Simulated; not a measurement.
C on the Si site in 3C silicon carbide. Computed with PBE, PAW (plane waves to 420 eV).

Input file:

Input:
```yaml
crystal:
  lattice:
    - [8.76, 0.0, 0.0]
    - [0.0, 0.0, -8.76]
    - [0.0, 8.76, 0.0]
  atoms:
    - { symbol: C, position: [0.0003361799, 0.0001214751, -0.0068399813] }
    - { symbol: Si, position: [0.0004441305, 0.2433820136, 0.2482917493] }
    - { symbol: Si, position: [0.2452581129, -0.0024247963, 0.2456932626] }
    - { symbol: Si, position: [0.2431887106, 0.2495365694, 0.0005519833] }
    - { symbol: C, position: [0.1248810733, 0.122205185, 0.3687479617] }
    - { symbol: C, position: [0.1309253257, 0.3750436771, 0.1284353638] }
    - { symbol: C, position: [0.3684759894, 0.1238197563, 0.1232802827] }
    - { symbol: C, position: [0.3748555849, 0.3743644227, 0.3757941857] }
    - { symbol: Si, position: [-0.0006708648, -0.0007057022, 0.4996721738] }
    - { symbol: Si, position: [-0.0005023839, 0.2471282518, 0.7561978859] }
    - { symbol: Si, position: [0.2481817668, -0.0002832658, 0.7565974923] }
    - { symbol: Si, position: [0.2500813397, 0.2490328059, 0.499663155] }
    - { symbol: C, position: [0.1210727792, 0.1304734103, 0.8737623274] }
    - { symbol: C, position: [0.1245090701, 0.3749988925, 0.6240974859] }
    - { symbol: C, position: [0.3740718081, 0.1252684264, 0.6253492165] }
    - { symbol: C, position: [0.3751473637, 0.3759753606, 0.8747127705] }
    - { symbol: Si, position: [-0.0001400978, 0.4993386462, 0.0007736465] }
    - { symbol: Si, position: [-0.0049758704, 0.7490356041, 0.2546069265] }
    - { symbol: Si, position: [0.2498115464, 0.5010094159, 0.2500333163] }
    - { symbol: Si, position: [0.2453478181, 0.7548376294, 0.0013666245] }
    - { symbol: C, position: [0.1254484248, 0.6243805336, 0.3743139084] }
    - { symbol: C, position: [0.1276520257, 0.8710735333, 0.1200540183] }
    - { symbol: C, position: [0.3758058523, 0.6243699676, 0.1250959499] }
    - { symbol: C, position: [0.3747346748, 0.874033239, 0.3752247683] }
    - { symbol: Si, position: [-0.0002438636, 0.5009819239, 0.4998213911] }
    - { symbol: Si, position: [0.0023941129, 0.7553847604, 0.7465091983] }
    - { symbol: Si, position: [0.2506640726, 0.4999490417, 0.7507822762] }
    - { symbol: Si, position: [0.2509701089, 0.749662809, 0.4999728707] }
    - { symbol: C, position: [0.1245278821, 0.6182877686, 0.8762791293] }
    - { symbol: C, position: [0.1206033985, 0.8802129295, 0.624360955] }
    - { symbol: C, position: [0.3741802956, 0.6256038634, 0.6251377638] }
    - { symbol: C, position: [0.3804401968, 0.871805554, 0.8776670001] }
    - { symbol: Si, position: [0.5003106956, 0.0005864303, -0.0007842913] }
    - { symbol: Si, position: [0.5007021744, 0.2507496868, 0.2500215877] }
    - { symbol: Si, position: [0.7552109961, 0.00299897, 0.2532809778] }
    - { symbol: Si, position: [0.7455292439, 0.255188787, -0.0000441171] }
    - { symbol: C, position: [0.6243551624, 0.1257990936, 0.3750343362] }
    - { symbol: C, position: [0.6240158601, 0.374833057, 0.1252431949] }
    - { symbol: C, position: [0.8792765902, 0.1264506072, 0.1198502785] }
    - { symbol: C, position: [0.8751461174, 0.3753887537, 0.3759397156] }
    - { symbol: Si, position: [0.5000729357, 0.0009750312, 0.4996845009] }
    - { symbol: Si, position: [0.499359528, 0.2502563584, 0.7492386715] }
    - { symbol: Si, position: [0.7492540672, 0.0010153161, 0.7432675536] }
    - { symbol: Si, position: [0.7506006844, 0.250480822, 0.499319167] }
    - { symbol: C, position: [0.6218448074, 0.1310130431, 0.8741049085] }
    - { symbol: C, position: [0.6255054688, 0.3749332717, 0.6258919606] }
    - { symbol: C, position: [0.8725964531, 0.1209528157, 0.6200244218] }
    - { symbol: C, position: [0.8720821271, 0.3694831645, 0.8721780041] }
    - { symbol: Si, position: [0.4992314272, 0.4993187663, -0.0000275992] }
    - { symbol: Si, position: [0.500873006, 0.7496346145, 0.2496001262] }
    - { symbol: Si, position: [0.7501773699, 0.5008161739, 0.2494017148] }
    - { symbol: Si, position: [0.745962488, 0.7466826056, -0.0044279237] }
    - { symbol: C, position: [0.6256882367, 0.6254469275, 0.3756181676] }
    - { symbol: C, position: [0.6311386263, 0.877283781, 0.1270036786] }
    - { symbol: C, position: [0.869293137, 0.6259536779, 0.1286654235] }
    - { symbol: C, position: [0.8817190896, 0.8737679, 0.3745011195] }
    - { symbol: Si, position: [0.5007597409, 0.4997231058, 0.5006337733] }
    - { symbol: Si, position: [0.5003290117, 0.7498155256, 0.7490443507] }
    - { symbol: Si, position: [0.7510182238, 0.4999582986, 0.7501304854] }
    - { symbol: Si, position: [0.7503532361, 0.7508300542, 0.4995082894] }
    - { symbol: C, position: [0.6254340354, 0.6240783897, 0.8751333897] }
    - { symbol: C, position: [0.624173474, 0.8753025953, 0.6255299397] }
    - { symbol: C, position: [0.87574537, 0.6244057396, 0.6253831752] }
    - { symbol: C, position: [0.8707965484, 0.8723584516, 0.8797187217] }
  host:
    repeats: [2, 2, 2]
    atoms:
      - { symbol: Si, position: [0.0, 0.0, 0.0] }
      - { symbol: Si, position: [0.0, 0.5, 0.5] }
      - { symbol: Si, position: [0.5, 0.0, 0.5] }
      - { symbol: Si, position: [0.5, 0.5, 0.0] }
      - { symbol: C, position: [0.25, 0.25, 0.75] }
      - { symbol: C, position: [0.25, 0.75, 0.25] }
      - { symbol: C, position: [0.75, 0.25, 0.25] }
      - { symbol: C, position: [0.75, 0.75, 0.75] }
basis:
  ecutwfc: 420
  ecutrho_ratio: 4
  xc_grid: 2
kpoints:
  mp_grid: { grid: [2, 2, 2], shift: [0.5, 0.5, 0.5] }
hamiltonian:
  xc: pbe
  dispersion: none
  pseudopotentials: { kind: paw }
scf:
  n_extra_bands: 10
  occupations: { method: fermi_dirac, width: 0.01 }
relax:
  f_tol: 0.02
  max_steps: 90
checkpoint:
  write: qp0m0.run
  write_every: 1000
output:
  forces: true
```

Output (later SCF tables left out, long numbers rounded):

```
Relaxation: its limit of steps is 90 (relax.max_steps)
WARN dft: RAYON_NUM_THREADS=4 ignored (pool sized by the plan → 4); use --threads N
Pseudopotentials: kind: paw
Pseudopotential: C, paw, valence charge 4
Pseudopotential: Si, paw, valence charge 4
Functional definition: PBE
Crystal: 64 atoms, lattice volume = 672.221 Å³
Basis set: ecut = 420 eV, 13205 PW (Γ), exchange–correlation on 120×120×120 points (8 copies of the dense FFT grid, shifted against one another)
Bands: 138, of which v1, the nominal top of the filled ones, is band 128 counted from 1 (127 counted from 0)
Symmetry: 1 space group operations
Space group: P1 (ITA 1), of the structure as read, at distance tolerance 8.8e-5 Å
k-points: 4 of 8 (time reversal used)
Initial density: superposition of atomic densities (neutral atoms: chi_scale 0, normalization atom), corrected by the library's trained network
Initial wavefunctions: pseudopotential atomic-orbital guess
Eigensolver: davidson
Functional: x = pbe(κ = 0.804, μ = 0.219515), c = pbe(β = 0.066725)
SCF iter   1: F=—  HF=-27998.163122 eV  |F-HF|=—  |Δ(HF+E_count)|=         —  Δρ=2.69e-3  dr2=1.03e-1  ethr=1.77e-3  ⟨swp⟩=7.0  Hψ=2890  notcnv=0
all-band conjugate gradients solve this SCF's bands
preconditioner: auto → Resta (q_TF=auto, 2.323 Å⁻¹)
SCF iter   2: F=—  HF=-27998.152871 eV  |F-HF|=—  |Δ(HF+E_count)|=   1.03e-2  Δρ=1.05e-3  dr2=1.69e-2  ethr=4.02e-5  ⟨swp⟩=3.0  Hψ=931  notcnv=0  defer=24
SCF iter   3: F=—  HF=-27998.151505 eV  |F-HF|=—  |Δ(HF+E_count)|=   1.37e-3  Δρ=4.21e-4  dr2=1.60e-3  ethr=6.61e-6  ⟨swp⟩=3.0  Hψ=844  notcnv=0  defer=24
SCF iter   4: F=—  HF=-27998.150999 eV  |F-HF|=—  |Δ(HF+E_count)|=   5.06e-4  Δρ=1.91e-4  dr2=3.54e-4  ethr=6.25e-7  ⟨swp⟩=2.0  Hψ=978  notcnv=0  defer=24
SCF iter   5: F=—  HF=-27998.150943 eV  |F-HF|=—  |Δ(HF+E_count)|=   5.54e-5  Δρ=4.90e-5  dr2=1.87e-5  ethr=1.38e-7  ⟨swp⟩=2.0  Hψ=954  notcnv=0  defer=24
SCF iter   6: F=-27998.150946 eV  HF=-27998.150946 eV  |F-HF|=3.76e-8  |Δ(HF+E_count)|=   2.88e-6  Δρ=1.24e-5  dr2=1.17e-6  ethr=3.91e-9  ⟨swp⟩=4.0  Hψ=2020  notcnv=0
SCF 1 converged in 6 iterations: F = -27998.150946 eV  dr2 = 1.17e-6
relax step   1: F+E_penalty+E_count = -27998.15094630 eV  Δ(F+E_penalty+E_count) = +0.000e0 eV  max|allowed force component| = 3.053e0 eV/Å  Δτ_max = 0.0000 Å  (6 SCF iters, dr2 threshold 1.00e-5 eV, accepted)
relax step   2: F+E_penalty+E_count = -27999.87743765 eV  Δ(F+E_penalty+E_count) = -1.726e0 eV  max|allowed force component| = 2.171e0 eV/Å  Δτ_max = 0.1410 Å  (5 SCF iters, dr2 threshold 1.00e-4 eV, accepted)
relax step   3: F+E_penalty+E_count = -28000.57334334 eV  Δ(F+E_penalty+E_count) = -6.959e-1 eV  max|allowed force component| = 1.798e-1 eV/Å  Δτ_max = 0.1124 Å  (5 SCF iters, dr2 threshold 1.00e-4 eV, accepted)
relax step   4: F+E_penalty+E_count = -28000.58589046 eV  Δ(F+E_penalty+E_count) = -1.255e-2 eV  max|allowed force component| = 4.315e-2 eV/Å  Δτ_max = 0.0159 Å  (5 SCF iters, dr2 threshold 2.02e-6 eV, accepted)
relax step   5: F+E_penalty+E_count = -28000.58630901 eV  Δ(F+E_penalty+E_count) = -4.186e-4 eV  max|allowed force component| = 8.572e-4 eV/Å  Δτ_max = 0.0026 Å  (5 SCF iters, accepted)
SCF converged after 5 iterations
Stability not checked: this state was not tested for a lower state beside it, because too few of the mixer's solves of this state at the end of the SCF gave a …
Free energy (F): -28000.586309 eV
Harris-Foulkes:  -28000.586309 eV  (|F-HF|=9.35e-9)
Internal energy: -28000.586309 eV  (E = F + TS)
E sigma→0 (E₀):  -28000.586309 eV
Fermi energy:    10.219789 eV
--- Per-component energies (eV) ---
  E_band       = 845.409716
  E_kinetic    = 4333.709926
  E_local      = -3478.735762  (includes V_loc(G=0)·N_el)
  E_nonlocal   = 1649.952483
  E_hartree    = 1060.526252
  E_xc         = -3349.521992
  E_vxc        = -3487.203192  (∫ρ·V_xc dr)
  E_paw        = -19168.237076  (= ΣΔE_a)
  E_vpaw       = -293.368673  (= ΣTr[D̂ρ^β])
  E_aug_tail   = 0.000372  (compensation charges beyond the density's cutoff)
  E_ewald      = -9048.280511
  E_smearing   = -0.000000  (= −TS)
  E_closure    = -0.000000  (closes the sum)
  Σ components = -28000.586309   (vs F -28000.586309, Δ=0.00e0)
  [band-id]    e_kinetic+e_local+e_nonlocal+2·e_hartree+e_vxc+e_vpaw+e_augmentation_tail = 845.407657   (vs E_band 845.409716, Δ=-2.06e-3)
--- Forces (eV/Å), atoms counted from 1 ---
  atom   1  C      0.00077016    -0.00011017    -0.00007485
  atom   2  Si     0.00032577    -0.00004961     0.00019419
  atom   3  Si    -0.00053523    -0.00042133    -0.00022467
  atom   4  Si    -0.00040753     0.00015409     0.00040706
  atom   5  C      0.00031057    -0.00049834    -0.00024416
  atom   6  C      0.00003033     0.00011543     0.00048069
  atom   7  C     -0.00018763     0.00042464    -0.00034675
  atom   8  C     -0.00015904     0.00023602    -0.00024683
  atom   9  Si     0.00053607    -0.00023642    -0.00000868
  atom  10  Si    -0.00003724     0.00054557     0.00033980
  atom  11  Si    -0.00031415     0.00019704     0.00015702
  atom  12  Si    -0.00019846    -0.00007336     0.00047978
  atom  13  C      0.00011902    -0.00029619    -0.00008410
  atom  14  C      0.00023813    -0.00025678    -0.00025903
  atom  15  C      0.00030045    -0.00027018     0.00011790
  atom  16  C      0.00008221    -0.00002866    -0.00010006
  atom  17  Si     0.00033762    -0.00017280     0.00000287
  atom  18  Si    -0.00004921    -0.00000756    -0.00028099
  atom  19  Si     0.00000381    -0.00036710     0.00007494
  atom  20  Si    -0.00034310    -0.00004727    -0.00036604
  atom  21  C      0.00026798     0.00010945     0.00030295
  atom  22  C     -0.00022030    -0.00003559     0.00000772
  atom  23  C      0.00011538    -0.00019683     0.00020715
  atom  24  C      0.00012802    -0.00001080     0.00002411
  atom  25  Si    -0.00054712     0.00000227     0.00014291
  atom  26  Si     0.00017270     0.00005531    -0.00006260
  atom  27  Si    -0.00010464    -0.00003958    -0.00015456
  atom  28  Si    -0.00004788     0.00026798     0.00001374
  atom  29  C      0.00002093     0.00007636    -0.00062949
  atom  30  C      0.00008378     0.00078472     0.00008633
  atom  31  C      0.00002520    -0.00023724     0.00037251
  atom  32  C     -0.00045652    -0.00010586    -0.00003841
  atom  33  Si     0.00024462    -0.00016662     0.00021511
  atom  34  Si     0.00003141     0.00010170     0.00002350
  atom  35  Si     0.00007592    -0.00020524     0.00035703
  atom  36  Si     0.00011957    -0.00016535     0.00012560
  atom  37  C     -0.00012125     0.00011726    -0.00085696
  atom  38  C     -0.00004577     0.00061727    -0.00008049
  atom  39  C     -0.00053250     0.00036878    -0.00054436
  atom  40  C     -0.00056155     0.00007478    -0.00016925
  atom  41  Si     0.00017737    -0.00004843    -0.00009176
  atom  42  Si     0.00026118     0.00009027     0.00053647
  atom  43  Si     0.00016068     0.00019202    -0.00010251
  atom  44  Si    -0.00003256    -0.00000368     0.00001667
  atom  45  C      0.00040874    -0.00022028    -0.00026597
  atom  46  C     -0.00037941     0.00005193    -0.00020290
  atom  47  C     -0.00042711     0.00030569    -0.00039322
  atom  48  C     -0.00020303    -0.00012716     0.00038061
  atom  49  Si     0.00029513     0.00008431    -0.00001642
  atom  50  Si     0.00026683    -0.00054233    -0.00018515
  atom  51  Si    -0.00027518     0.00010465    -0.00001392
  atom  52  Si     0.00013733     0.00027785    -0.00031641
  atom  53  C     -0.00026039     0.00019611     0.00006824
  atom  54  C      0.00022803     0.00024558     0.00029292
  atom  55  C     -0.00022707     0.00031791    -0.00029380
  atom  56  C     -0.00049237    -0.00051252     0.00044237
  atom  57  Si     0.00029524    -0.00016824    -0.00002093
  atom  58  Si     0.00015983     0.00016548    -0.00018137
  atom  59  Si     0.00057930     0.00012767     0.00003517
  atom  60  Si     0.00045952     0.00001791    -0.00019840
  atom  61  C     -0.00012533    -0.00025957     0.00025149
  atom  62  C     -0.00015095    -0.00005439     0.00027175
  atom  63  C      0.00011888    -0.00022658     0.00032270
  atom  64  C     -0.00043461    -0.00026854     0.00031615
  max |Σ_I F_I| component: 1.24e-5 eV/Å
--- Band table ---
  band table: none
--- Relaxed structure (5 steps of the walk, 5 accepted, 0 SCFs on fresh bases) ---
  F+E_penalty+E_count = -28000.58630901 eV   max|allowed force component| = 8.572e-4 eV/Å
  atoms:
    - { symbol: C, position: [-0.000378, -8.82488e-05, -0.000254] }
    - { symbol: Si, position: [0.001153, 0.245926, 0.245758] }
    - { symbol: Si, position: [0.245643, 0.001437, 0.245763] }
    - { symbol: Si, position: [0.245641, 0.245929, 0.001271] }
    - { symbol: C, position: [0.124659, 0.124946, 0.374941] }
    - { symbol: C, position: [0.124661, 0.375108, 0.124779] }
    - { symbol: C, position: [0.374818, 0.124945, 0.124778] }
    - { symbol: C, position: [0.374534, 0.374817, 0.374650] }
    - { symbol: Si, position: [-0.000377, -8.82166e-05, 0.499746] }
    - { symbol: Si, position: [-0.001901, 0.245929, 0.753728] }
    - { symbol: Si, position: [0.245640, -0.001613, 0.753730] }
    - { symbol: Si, position: [0.249274, 0.249563, 0.500154] }
    - { symbol: C, position: [0.110594, 0.110883, 0.888777] }
    - { symbol: C, position: [0.124289, 0.372785, 0.626873] }
    - { symbol: C, position: [0.372496, 0.124579, 0.626875] }
    - { symbol: C, position: [0.372498, 0.372786, 0.875081] }
    - { symbol: Si, position: [-0.000376, 0.499912, -0.000256] }
    - { symbol: Si, position: [-0.001901, 0.753897, 0.245759] }
    - { symbol: Si, position: [0.249273, 0.500322, 0.249396] }
    - { symbol: Si, position: [0.245642, 0.753895, -0.001781] }
    - { symbol: C, position: [0.124288, 0.627042, 0.372618] }
    - { symbol: C, position: [0.110598, 0.888941, 0.110716] }
    - { symbol: C, position: [0.372498, 0.627041, 0.124413] }
    - { symbol: C, position: [0.372499, 0.875248, 0.372620] }
    - { symbol: Si, position: [-0.000372, 0.499915, 0.499747] }
    - { symbol: Si, position: [0.001152, 0.753899, 0.753731] }
    - { symbol: Si, position: [0.249274, 0.499503, 0.750097] }
    - { symbol: Si, position: [0.249273, 0.750265, 0.499335] }
    - { symbol: C, position: [0.124660, 0.624716, 0.874710] }
    - { symbol: C, position: [0.124660, 0.874878, 0.624549] }
    - { symbol: C, position: [0.374532, 0.625007, 0.624838] }
    - { symbol: C, position: [0.374819, 0.874876, 0.874710] }
    - { symbol: Si, position: [0.499623, -8.78072e-05, -0.000255] }
    - { symbol: Si, position: [0.500036, 0.249558, 0.249390] }
    - { symbol: Si, position: [0.753612, -0.001614, 0.245759] }
    - { symbol: Si, position: [0.753611, 0.245925, -0.001783] }
    - { symbol: C, position: [0.626754, 0.124571, 0.372616] }
    - { symbol: C, position: [0.626754, 0.372784, 0.124405] }
    - { symbol: C, position: [0.888659, 0.110878, 0.110712] }
    - { symbol: C, position: [0.874967, 0.372784, 0.372617] }
    - { symbol: Si, position: [0.499624, -8.69143e-05, 0.499747] }
    - { symbol: Si, position: [0.499215, 0.249564, 0.750097] }
    - { symbol: Si, position: [0.753610, 0.001438, 0.753731] }
    - { symbol: Si, position: [0.749979, 0.249559, 0.499334] }
    - { symbol: C, position: [0.624429, 0.124946, 0.874710] }
    - { symbol: C, position: [0.624721, 0.374818, 0.624836] }
    - { symbol: C, position: [0.874592, 0.124945, 0.624551] }
    - { symbol: C, position: [0.874590, 0.375107, 0.874709] }
    - { symbol: Si, position: [0.499623, 0.499914, -0.000254] }
    - { symbol: Si, position: [0.499217, 0.750264, 0.249397] }
    - { symbol: Si, position: [0.749981, 0.499501, 0.249391] }
    - { symbol: Si, position: [0.753610, 0.753897, 0.001270] }
    - { symbol: C, position: [0.624721, 0.625004, 0.374650] }
    - { symbol: C, position: [0.624432, 0.874878, 0.124779] }
    - { symbol: C, position: [0.874592, 0.624719, 0.124777] }
    - { symbol: C, position: [0.874593, 0.874879, 0.374940] }
    - { symbol: Si, position: [0.499625, 0.499912, 0.499745] }
    - { symbol: Si, position: [0.500033, 0.750264, 0.750096] }
    - { symbol: Si, position: [0.749973, 0.500323, 0.750096] }
    - { symbol: Si, position: [0.749975, 0.750264, 0.500154] }
    - { symbol: C, position: [0.626751, 0.627041, 0.875082] }
    - { symbol: C, position: [0.626752, 0.875250, 0.626873] }
    - { symbol: C, position: [0.874959, 0.627043, 0.626874] }
    - { symbol: C, position: [0.888658, 0.888945, 0.888778] }
```
